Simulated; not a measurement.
Consider Pt in the fcc (Cu type) structure (space group Fm-3m, No. 225; a = 3.972 Å; relaxed with 0.1 eV smearing). Axes: x, y, z lie along the cube axes.

Level of theory: PBE, without spin-orbit coupling.

Strains are applied to the cell and any free atomic positions relax.

One change was made to it. Results:

| quantity | base | after |
|---|---|---|
| energy relative to the base (free energy F) | 0 meV/atom | +13 meV/atom |
| pressure (mean of the normal stresses, compression positive) | 0.0 GPa | -6.6 GPa |

Problem. Which change produced these results?
A) uniaxial strain ε_zz = −3.00 %
B) uniaxial strain ε_zz = +2.00 %
C) uniaxial strain ε_zz = −2.00 %
D) uniaxial strain ε_zz = +3.00 %
E) uniaxial strain ε_zz = +2.50 %

Solution. D, uniaxial strain ε_zz = +3.00 %. For comparison, the energy relative to the base in the other runs: uniaxial strain ε_zz = +2.50 % gives +8.9 meV/atom; uniaxial strain ε_zz = −2.00 % gives +6.3 meV/atom; uniaxial strain ε_zz = −3.00 % gives +14 meV/atom; uniaxial strain ε_zz = +2.00 % gives +5.8 meV/atom.

Stability against distortions was not tested. All final runs are without spin polarisation. Pt lies near a magnetic instability that expansion can trigger; it was not tested.
